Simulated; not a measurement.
## Worked sum: energy change on adding O to slab B from O2 (gas)

Subject: the energy change on adding O to slab B from O2 (gas). Reaction: cell B + 1/2 O2 (gas) → cell A. Negative: the products are lower in energy.

A: a slab of LaC (rock salt, Fm-3m) cut along (100), 9 atoms, oblique cell of 3.84 × 5.43 Å (14.8 Å²), symmetry P4mm within 0.02 Å, 9.9 Å thick under 16 Å of vacuum, in-plane vectors held at the crystal's; planes from bottom to top: LaC × 3 | C | La | O, its two faces unlike (dipole correction applied); the added O sits above the top plane, bound to 1 La at 1.87 Å; the host's own uppermost C is bound to 5 La at 2.46–2.72 Å; the host is a structure built by hand that this text hasn't matched to a measured one; against B it holds O more, on a cell with two atoms a plane. Spin state of A with PBE: run without spin.

B: a slab of LaC (rock salt, Fm-3m) cut along (100), 8 atoms, oblique cell of 3.84 × 5.43 Å (14.8 Å²), symmetry P4/nmm within 0.02 Å, 8.3 Å thick under 16 Å of vacuum, in-plane vectors held at the crystal's; planes from bottom to top: LaC × 4; all atoms within 0.5 Å of the crystal's sites, in a cell too small to show a reconstruction; the host is a structure built by hand that this text hasn't matched to a measured one; spin state with PBE: run without spin.

Setting: static, neutral cells (PAW) whose structures rest at the PBE level. The program runs with its default PAW set. Other levels take these structures. The lattices are those relaxed with PBE, so at other levels the solids can be strained. A dispersion term (D3(BJ), or D4 for r2SCAN) was computed beside these levels and is taken off wherever the name lacks it. Spin-orbit coupling is left out. Cell A has symmetry P4mm within 0.02 Å and got no random move, so less symmetric positions, which may lie lower, weren't tried.

Total energies of the cells in eV, at zero smearing width. They compare only within one column; the weights balance every element.

```csv
cell,atoms,weight,r2SCAN
A: LaC(100) slab with O,9,+1,-26628.02841
B: LaC(100) slab,8,−1,-26062.11081
O2 (gas),2,−1/2,-1131.96020
```

r2SCAN: (-26628.02841) − (-26062.11081) − 1/2 × (-1131.96020) = 0.063 eV.

What follows from the r2SCAN value: Per mole of the reaction as written, 0.063 eV × 96.485 = 6.1 kJ.
